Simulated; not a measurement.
## A computed series for InSe: hypothetical stackings of single In–Se sheets

Base system: InSe in the beta-GaS type structure (space group P6_3/mmc, No. 194).

```xyz
8
Lattice="3.9529 0.0000 0.0000 -1.9765 3.4233 0.0000 0.0000 0.0000 16.3089" Properties=species:S:1:pos:R:3 pbc="T T T"
In     0.0000     2.2822    10.8569
In     1.9765     1.1411     2.7024
In     1.9765     1.1411     5.4520
In     0.0000     2.2822    13.6064
Se     0.0000     2.2822     1.4086
Se     1.9765     1.1411     9.5631
Se     1.9765     1.1411    14.9002
Se     0.0000     2.2822     6.7458
```

In the candidates a "layer" is one buckled In–Se sheet of two atoms a cell, half of the base's Se–In–In–Se layer, so the base's In–In bonds are lost. They are hypothetical structures, not the polytypes of real InSe, which keep the four-atom layer whole. Each stacking is fully relaxed; shifts [u, v] are in units of the layer's in-plane vectors (at 120° in hexagonal layers), while a₁, a₂ are such vectors taken at 60°.

All numbers come from PBEsol-D3(BJ), no spin-orbit coupling.

Candidates:
(a) one layer a cell, next layer shifted by (a₁+a₂)/3, start R3m
(b) two layers a cell, second turned by 180° and shifted by (a₁+a₂)/3, start P6_3mc
(c) two layers a cell, second shifted by (a₁+a₂)/3, start P3m1
(d) two layers a cell, second turned by 180° and shifted by 2(a₁+a₂)/3, start P6_3mc
(e) two layers a cell, second turned by 180° and shifted by [0, 0], start P6_3mc

At the start, in (a) and (e) each In faces an Se of the neighbouring sheet directly along the stacking axis; in (b) the In atoms of all sheets lie above one another, and in (d) the Se atoms do.

Notes on the quantities. energy relative to the base: σ→0 (to 0.01 eV only: unlike meshes or grids).

Q: Order them by energy relative to the base, highest first.

A: (a) one layer a cell, next layer shifted by (a₁+a₂)/3, start R3m (+0.24 eV/atom), (e) two layers a cell, second turned by 180° and shifted by [0, 0], start P6_3mc (+0.22 eV/atom), (c) two layers a cell, second shifted by (a₁+a₂)/3, start P3m1 (+0.11 eV/atom), (d) two layers a cell, second turned by 180° and shifted by 2(a₁+a₂)/3, start P6_3mc (+0.04 eV/atom), (b) two layers a cell, second turned by 180° and shifted by (a₁+a₂)/3, start P6_3mc (+0.02 eV/atom)

No candidate ends as separate sheets. Candidates (b) and (d) relax to three-dimensional P6_3/mmc structures, of NiAs and anti-NiAs type respectively. In (a), (c) and (e) In–Se bonds also join neighbouring sheets; (a) and (e) are zinc-blende-like and wurtzite-like networks respectively, stretched along the stacking axis. Relaxations keep at least the symmetry of their start, so a distortion to a lower symmetry is not found.
